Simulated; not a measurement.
Consider a 32-atom cell of Cd(S,Se) started in the wurtzite structure, site fractions S 0.625, Se 0.375, short-range order +0.02 in the first shell of the mixed sites (0 is random, a negative value favours unlike neighbours), space group Cm at the end. Its start:

```xyz
32
Lattice="8.5500 0.0000 0.0000 -4.2750 7.4038 0.0002 0.0000 0.0003 13.9546" Properties=species:S:1:pos:R:3 pbc="T T T"
Cd     0.0015     2.3872     0.0777
Cd    -0.0015     2.4652     6.8517
Cd    -2.1375     6.2565     0.0223
Cd    -2.1375     6.1729     6.9247
Cd     4.2735     2.3872     0.0777
Cd     4.2765     2.4652     6.8517
Cd     2.1375     6.2518     0.1042
Cd     2.1375     6.1734     6.8383
Cd     2.1375     1.3227     3.5360
Cd     2.1375     1.1535    10.5279
Cd     0.0668     4.8893     3.5269
Cd    -0.0727     4.9718    10.4428
Cd     6.4125     1.2401     3.4981
Cd     6.4125     1.2411    10.5640
Cd     4.2081     4.8893     3.5269
Cd     4.3477     4.9718    10.4428
S     -0.0094     2.4576     2.6495
Se     0.0126     2.4554     9.5409
Se    -2.1375     6.1745     2.6823
S     -2.1375     6.1887     9.5214
S      4.2844     2.4576     2.6495
Se     4.2624     2.4554     9.5409
S      2.1375     6.1824     2.6741
Se     2.1375     6.1752     9.5277
S      2.1375     1.2235     6.1008
S      2.1375     1.2628    13.1006
S     -0.0114     4.9390     6.1000
Se     0.0125     4.9143    13.1135
S      6.4125     1.2376     6.0669
S      6.4125     1.2485    13.1380
S      4.2864     4.9390     6.1000
Se     4.2625     4.9143    13.1135
```

The mixing enthalpy is taken against the end members in the wurtzite type, relaxed in the same cell and mesh.

Calculation: PBE (plane waves to 420 eV, PAW). Spin–orbit coupling is left out; PBE gaps are too small against experiment. Its k-point mesh 4×4×2, Fermi–Dirac width 0.01 eV.

| end member | weight | volume per atom (Å³) | PBE gap (eV) |
|---|---|---|---|
| CdS | 0.625 | 25.98 | 1.12 |
| CdSe | 0.375 | 29.76 | 0.54 |

Question: Predict the alloy's volume, bond lengths, mixing enthalpy and gap.

Answer: 
```
Property                                                                                                Value
----------------------------------------------------------  -------------------------------------------------
volume per atom                                                                                      27.38 Å³
Cd–S bonds                                                       2.581 Å on average, from 2.557 to 2.599 (40)
Cd–Se bonds                                                      2.661 Å on average, from 2.650 to 2.678 (24)
mixing enthalpy per site of the mixed sublattice                                                       12 meV
departure of the mean lattice parameter from Vegard's line  under 0.15 %, inside the noise of the relaxations
PBE gap over the mesh and listed points off it                                                        0.79 eV
gap bowing from this cell (PBE)                                                                        0.5 eV
```
